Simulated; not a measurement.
**A computed series for CuI: carrier doping**

Consider CuI in the zinc blende structure (space group F-43m, No. 216; a = 6.079 Å).

Carriers are added at fixed cell with a uniform background; the Fermi–Dirac width is that of 300 K.

Levels (PAW): PBE (420 eV, scalar-relativistic without spin-orbit coupling); r2SCAN (500 eV, no SOC).

The base cell above is that of PBE; each level relaxes its own structures.

Notes on the quantities. Fermi level from band edge: Fermi level relative to the doped band's edge (positive inside the band; to 0.05 eV).

```json
[
 {"case": "electrons 7.0×10^20 cm⁻³", "Fermi level from band edge, PBE": "+0.95 eV", "Fermi level from band edge, r2SCAN": "+0.90 eV"},
 {"case": "electrons 1.5×10^21 cm⁻³", "Fermi level from band edge, PBE": "+1.15 eV", "Fermi level from band edge, r2SCAN": "+1.05 eV"},
 {"case": "electrons 3.0×10^21 cm⁻³", "Fermi level from band edge, PBE": "+1.35 eV", "Fermi level from band edge, r2SCAN": "+1.20 eV"},
 {"case": "holes 7.0×10^20 cm⁻³", "Fermi level from band edge, PBE": "+0.10 eV", "Fermi level from band edge, r2SCAN": "+0.10 eV"},
 {"case": "holes 1.5×10^21 cm⁻³", "Fermi level from band edge, PBE": "+0.20 eV", "Fermi level from band edge, r2SCAN": "+0.20 eV"},
 {"case": "holes 3.0×10^21 cm⁻³", "Fermi level from band edge, PBE": "+0.30 eV", "Fermi level from band edge, r2SCAN": "+0.30 eV"}
]
```

The two levels differ by at most about 0.15 eV. They put the cases in the same order.

Charged cell with a jellium background: band edges are those of the host's band count, energies are not comparable with the neutral cell, and many-body gap narrowing is missing. No phonon test of stability was made. The final runs are not spin-polarised.
